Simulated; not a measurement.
Start from MoSi$_{2}$ (space group I4/mmm, No. 139; relaxed with 0.1 eV smearing).

```
MoSi2
1.0
   -1.60839     1.60839     3.93729
    1.60839    -1.60839     3.93729
    1.60839     1.60839    -3.93729
Si Mo
2 1
Cartesian
  0.00000   0.00000   5.23599
  0.00000   0.00000   2.63858
  0.00000   0.00000   0.00000
```

Cartesian axes are those of the cell as printed.

Calculations: DFT with PBE, PAW potentials and a 420 eV plane-wave cutoff, scalar-relativistic without spin-orbit coupling.

For the base:

```
Item                             Result
-----------------------------  --------
Shortest interatomic distance  259.7 pm
Band gap                           zero
```

It is then changed as follows: uniaxial strain ε_xx = −0.50 %, all other strain components held at zero; the atoms relax in the strained cell.

Problem. What happens to the shortest interatomic distance?

Solution. The shortest interatomic distance is nearly the same (259.7 pm against 259.8 pm).

Problem. How does this affect the energy relative to the base?

Solution. The energy grows by 0.4 meV/atom.

Problem. Predict the new band gap.

Solution. The band gap remains zero.

Problem. What does the calculation give for the stress after the change?

Solution. The stress (xx, yy, zz, yz, xz, xy; compression positive) amounts to (2.0, 0.6, 0.4, 0.0, 0.0, 0.0) GPa.

Stability against distortions was not tested. The final runs are not spin-polarised.
